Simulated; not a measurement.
Base system: InP in the zinc blende structure (space group F-43m, No. 216; a = 5.960 Å). Axes: x, y, z lie along the cube axes.

Level of theory: Kohn–Sham DFT with the PBE functional, run with PAW and 420 eV plane waves, no spin-orbit coupling, earlier PAW set.

For the base:

The band gap comes out as 0.44 eV.

The change: biaxial strain −0.79 %, plane normal [001], relaxed out of plane (Cartesian); in-plane vectors clamped, the third vector and the atoms free.

### Question
Estimate the effect on the out-of-plane strain.

### Answer
The out-of-plane strain amounts to +0.83 %.

### Question
Predict the new band gap.

### Answer
The band gap rises by 0.01 eV, from 0.44 eV to 0.45 eV.

No phonon test of stability was made.
